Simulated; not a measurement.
This concerns the energy of the reaction as written. Reaction: 2 cell C → cell A + cell B. Negative: the products are lower in energy.

Cell A: a slab of composition Si64O2 built on Si (diamond, Fd-3m) (100), with 49 atoms on that crystal's sites, 66 atoms, rectangular cell of 15.47 × 7.74 Å (119.7 Å²), symmetry Pm within 0.02 Å, 10.0 Å thick under 16 Å of vacuum, in-plane vectors held at the crystal's; planes from bottom to top: Si4 × 2 | Si8 × 6 | Si3 | Si5O2; foreign atoms: two times O bound to 2 Si at 1.61–1.70 Å; spin state with PBE: run without spin, k-point mesh 2×3×1.
```
OSi32
1.0
   15.47147     0.00000     0.00000
    0.00000     7.73573     0.00000
    0.00000     0.00000    26.15200
Si O
64 2
Direct
  0.00278   0.09272   0.30011
  0.11862   0.01885   0.35639
  0.12616   0.24677   0.41770
  0.00018   0.24252   0.46732
  0.99983   0.99034   0.51815
  0.12127   0.99514   0.57465
  0.09948   0.26494   0.61984
  0.97955   0.31559   0.67107
  0.00168   0.37572   0.33125
  0.13357   0.48841   0.36092
  0.12658   0.75920   0.40562
  0.00023   0.75625   0.45736
  0.00143   0.50831   0.51000
  0.12422   0.50331   0.56328
  0.12904   0.73468   0.62403
  0.99781   0.60297   0.64676
  0.25000   0.13861   0.33025
  0.38138   0.01885   0.35639
  0.37384   0.24677   0.41770
  0.25000   0.24819   0.46995
  0.25000   0.99983   0.52305
  0.37873   0.99514   0.57465
  0.40052   0.26494   0.61984
  0.25000   0.42926   0.67098
  0.25000   0.42699   0.30365
  0.36643   0.48841   0.36092
  0.37342   0.75920   0.40562
  0.25000   0.76630   0.46106
  0.25000   0.51325   0.51262
  0.37578   0.50331   0.56328
  0.37096   0.73468   0.62403
  0.25000   0.72144   0.68267
  0.49722   0.09272   0.30011
  0.61611   0.01974   0.35402
  0.62367   0.24763   0.41499
  0.49982   0.24252   0.46732
  0.50017   0.99034   0.51815
  0.62732   0.00075   0.56900
  0.63346   0.26950   0.61375
  0.52045   0.31559   0.67107
  0.49832   0.37572   0.33125
  0.63131   0.48947   0.35769
  0.62343   0.75917   0.40235
  0.49977   0.75625   0.45736
  0.49857   0.50831   0.51000
  0.62676   0.50532   0.55741
  0.62652   0.74172   0.61813
  0.50219   0.60297   0.64676
  0.75000   0.13586   0.32926
  0.88389   0.01974   0.35402
  0.87633   0.24763   0.41499
  0.75000   0.25102   0.46459
  0.75000   0.99742   0.51485
  0.87268   0.00075   0.56900
  0.86654   0.26950   0.61375
  0.75000   0.30702   0.67070
  0.75000   0.42389   0.30250
  0.86869   0.48947   0.35769
  0.87657   0.75917   0.40235
  0.75000   0.76764   0.45373
  0.75000   0.51877   0.50563
  0.87324   0.50532   0.55741
  0.87348   0.74172   0.61813
  0.75000   0.59264   0.64430
  0.16894   0.29851   0.66916
  0.33106   0.29851   0.66916
```

Cell B: a slab of composition Si64 built on Si (diamond, Fd-3m) (100), with 48 atoms on that crystal's sites, 64 atoms, rectangular cell of 15.47 × 7.74 Å (119.7 Å²), symmetry P2₁/m within 0.02 Å, 9.8 Å thick under 16 Å of vacuum, in-plane vectors held at the crystal's; planes from bottom to top: Si4 × 2 | Si8 × 6 | Si4 × 2; spin state with PBE: run without spin, k-point mesh 2×3×1.
```
Si
1.0
   15.47147     0.00000     0.00000
    0.00000     7.73573     0.00000
    0.00000     0.00000    25.47176
Si
64
Direct
  0.00000   0.13272   0.33758
  0.13278   0.01559   0.36347
  0.12517   0.24317   0.42619
  0.00000   0.24749   0.47816
  0.00000   0.99804   0.53145
  0.12482   0.99366   0.58619
  0.13242   0.26392   0.63199
  0.00000   0.37798   0.66045
  0.00000   0.42144   0.31060
  0.11758   0.48608   0.36801
  0.12518   0.75634   0.41381
  0.00000   0.76466   0.46857
  0.00000   0.51336   0.52146
  0.12483   0.50683   0.57381
  0.11722   0.73441   0.63653
  0.00000   0.66029   0.69312
  0.25000   0.08971   0.30688
  0.36722   0.01559   0.36347
  0.37483   0.24317   0.42619
  0.25000   0.23664   0.47854
  0.25000   0.98534   0.53143
  0.37518   0.99366   0.58619
  0.36758   0.26392   0.63199
  0.25000   0.32856   0.68940
  0.25000   0.37202   0.33955
  0.38242   0.48608   0.36801
  0.37482   0.75634   0.41381
  0.25000   0.75196   0.46855
  0.25000   0.50251   0.52184
  0.37517   0.50683   0.57381
  0.38278   0.73441   0.63653
  0.25000   0.61728   0.66242
  0.50000   0.13272   0.33758
  0.63278   0.01559   0.36347
  0.62517   0.24317   0.42619
  0.50000   0.24749   0.47816
  0.50000   0.99804   0.53145
  0.62482   0.99366   0.58619
  0.63242   0.26392   0.63199
  0.50000   0.37798   0.66045
  0.50000   0.42144   0.31060
  0.61758   0.48608   0.36801
  0.62518   0.75634   0.41381
  0.50000   0.76466   0.46857
  0.50000   0.51336   0.52146
  0.62483   0.50683   0.57381
  0.61722   0.73441   0.63653
  0.50000   0.66029   0.69312
  0.75000   0.08971   0.30688
  0.86722   0.01559   0.36347
  0.87483   0.24317   0.42619
  0.75000   0.23664   0.47854
  0.75000   0.98534   0.53143
  0.87518   0.99366   0.58619
  0.86758   0.26392   0.63199
  0.75000   0.32856   0.68940
  0.75000   0.37202   0.33955
  0.88242   0.48608   0.36801
  0.87482   0.75634   0.41381
  0.75000   0.75196   0.46855
  0.75000   0.50251   0.52184
  0.87517   0.50683   0.57381
  0.88278   0.73441   0.63653
  0.75000   0.61728   0.66242
```

Cell C: a slab of composition Si64O built on Si (diamond, Fd-3m) (100), with 50 atoms on that crystal's sites, 65 atoms, rectangular cell of 15.47 × 7.74 Å (119.7 Å²), symmetry P1 within 0.02 Å, 9.9 Å thick under 16 Å of vacuum, in-plane vectors held at the crystal's; planes from bottom to top: Si4 × 2 | Si8 × 6 | Si8O; foreign atoms: O bound to 2 Si at 1.64–1.70 Å; spin state with PBE: run without spin, k-point mesh 2×3×1.
```xyz
65
Lattice="15.4715 0.0000 0.0000 0.0000 7.7357 0.0000 0.0000 0.0000 25.6606" Properties=species:S:1:pos:R:3 pbc="T T T"
Si     0.0567     0.6554     7.8935
Si     1.9376     0.1559     9.2705
Si     1.9315     1.8509    10.8934
Si     0.0047     1.8429    12.2128
Si    -0.0153     7.6313    13.5578
Si     1.8885     7.6041    14.9853
Si     1.6775     1.9313    16.1816
Si    15.3137     2.4302    17.5540
Si    -0.0311     2.8274     8.7056
Si     1.9310     3.8119     9.4891
Si     1.9367     5.9143    10.6074
Si     0.0002     5.8210    11.9897
Si    15.4975     3.8840    13.3597
Si     1.9404     3.8131    14.7288
Si     2.0824     5.6048    16.3078
Si    15.5160     4.6432    16.9030
Si     3.8245     0.6664     7.9081
Si     5.6707     0.1277     9.2782
Si     5.7752     1.9198    10.8501
Si     3.8552     1.8924    12.2221
Si     3.8470     7.7144    13.6069
Si     5.8164     0.0254    14.9526
Si     6.0636     2.1261    16.0933
Si     4.2075     3.0936    17.1034
Si     3.8964     2.8369     8.7072
Si     5.8941     3.8200     9.3878
Si     5.7783     5.8853    10.5915
Si     3.8597     5.8859    12.0206
Si     3.8630     3.9378    13.3613
Si     5.8362     3.9817    14.6281
Si     5.7423     5.7575    16.2327
Si     3.9725     5.3054    17.7744
Si     7.6865     1.1096     8.6599
Si     9.6845     0.1102     9.3047
Si     9.6667     1.9629    10.8326
Si     7.7320     1.9540    12.1600
Si     7.7253     0.0091    13.5163
Si     9.6608     0.0742    14.9033
Si     9.6496     2.1324    16.1301
Si     7.8293     2.5397    17.6304
Si     7.7500     3.3198     8.0137
Si     9.6831     3.7772     9.3279
Si     9.6719     5.8369    10.5508
Si     7.7404     5.9296    11.9361
Si     7.7435     4.0028    13.2852
Si     9.6652     3.9450    14.6262
Si     9.6869     5.8039    16.1870
Si     7.7427     4.7491    16.8803
Si    11.6784     1.1101     8.6478
Si    13.6824     0.1093     9.2687
Si    13.5547     1.9021    10.8462
Si    11.6014     1.9348    12.1585
Si    11.5925    -0.0079    13.5113
Si    13.5120    -0.0102    14.9175
Si    13.4678     2.0465    16.1347
Si    11.5556     2.4491    17.4938
Si    11.5936     3.3208     7.9674
Si    13.4326     3.7995     9.3718
Si    13.5488     5.8568    10.5793
Si    11.5961     5.9027    11.9472
Si    11.6004     3.9715    13.3052
Si    13.5281     3.8695    14.6407
Si    13.5666     5.7152    16.1829
Si    11.6035     4.6572    16.8469
O      2.9869     2.0106    17.2659
```

Plane-wave PAW calculations with the program, its default PAW set, cutoff 420 eV, 500 eV for r2SCAN. The structures are at rest with PBE, within the held lattices; other levels are single points on them. HSE06 runs on coarser k-point meshes, mended by the PBE difference between the two meshes. Neutral cells; Fermi-Dirac smearing of at most 0.05 eV in the solids, energies taken to zero width. The lattices are those relaxed with PBE or held as stated, so at other levels the solids can be strained, which adds to the spread. Larger cells are relaxed from a start prepared with the learned potential CHGNet, on a coarser mesh till forces fall under 0.03 eV/Å, which some starts already meet. A dispersion term (D3(BJ), or D4 for r2SCAN) was computed beside these levels and is taken off wherever the name lacks it. No zero-point or thermal terms. The structures are the rest points that the relaxations reached, not proven lowest. The buckling of the surface dimers differs between the cells: on the oxygen-free bottom face it alternates from dimer to dimer along the row in cells A and B, but in cell C neighbours tilt alike in pairs. On the top face it alternates throughout only in cell B. The reaction energy therefore includes the cost of these buckling patterns, which may be as large as the effect of bringing the O atoms together, and its sign doesn't show by itself whether O atoms attract. No correction for cell size. Cell A has symmetry Pm within 0.02 Å and got no random move, so less symmetric positions, which may lie lower, weren't tried. Cell B has symmetry P2₁/m within 0.02 Å and got no random move, so less symmetric positions, which may lie lower, weren't tried.

Levels: PBE, LDA, PBEsol, RPBE, r2SCAN, HSE06.

Question: Is the change downhill or uphill at each level?

Answer: downhill: PBE (-0.31), PBEsol (-0.16), RPBE (-0.43), r2SCAN (-0.36), HSE06 (-0.55); too close to call: LDA (-0.04) (values in eV; within 0.05 eV of zero counts as too close to call). The levels shown span 0.51 eV, from HSE06 (-0.55) to LDA (-0.04).
